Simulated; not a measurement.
## How the lattice parameter c of NbAl₃ (I4/mmm, No. 139; structure not from a measured cell) moves with the method

No measured value is used here.

| level (code) | value (Å) |
|---|---|
| LDA | 8.509 |
| PBE | [?] |
| PBEsol | 8.568 |
| PBE-D3(BJ) | [?] |
| r²SCAN | 8.576 |
| r²SCAN+rVV10 | 8.563 |

Q: Complete the blanks.

A: 
- PBE, value (Å): 8.634
- PBE-D3(BJ), value (Å): 8.520

LDA, PBE, PBEsol, PBE-D3(BJ), r²SCAN, r²SCAN+rVV10: the relaxation could not lower the start's symmetry, so the cell can be a saddle point above a distorted one. Cutoffs differ between the levels. The program's density-functional and Hartree–Fock values are scalar-relativistic unless marked +SOC, with PAW data made under PBE.
